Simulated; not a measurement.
## Ge: response to strain

The reference is Ge in the diamond structure (space group Fd-3m, No. 227; a = 5.762 Å). Axes: x, y, z lie along the cube axes.

Strains are applied to the cell and any free atomic positions relax.

Calculations: unnamed code, PBE, PAW, cutoff 420 eV, no spin-orbit coupling.

Notes on the quantities. pressure: mean of the normal stresses, compression positive; energy relative to the base: free energy F.

```csv
case,shortest interatomic distance,pressure,energy relative to the base
base,249.5 pm,0.0 GPa,0 meV/atom
tensor shear ε_xy = +0.57 %,249.1 pm,0.0 GPa,?
tensor shear ε_xy = +0.29 %,249.3 pm,0.0 GPa,+0.1 meV/atom
tensor shear ε_xy = +1.14 %,?,0.0 GPa,+2.0 meV/atom
tensor shear ε_xy = +0.86 %,248.8 pm,0.0 GPa,+1.2 meV/atom
tensor shear ε_xy = +2.00 %,248.0 pm,0.1 GPa,+6.3 meV/atom
tensor shear ε_xy = +1.43 %,248.4 pm,0.0 GPa,+3.2 meV/atom
tensor shear ε_xy = +1.71 %,248.2 pm,0.1 GPa,+4.6 meV/atom
```

Question: What belongs in the blanks?

Answer: 
- tensor shear ε_xy = +0.57 %, energy relative to the base: +0.5 meV/atom
- tensor shear ε_xy = +1.14 %, shortest interatomic distance: 248.6 pm

Whether these cells are dynamically stable was not tested.
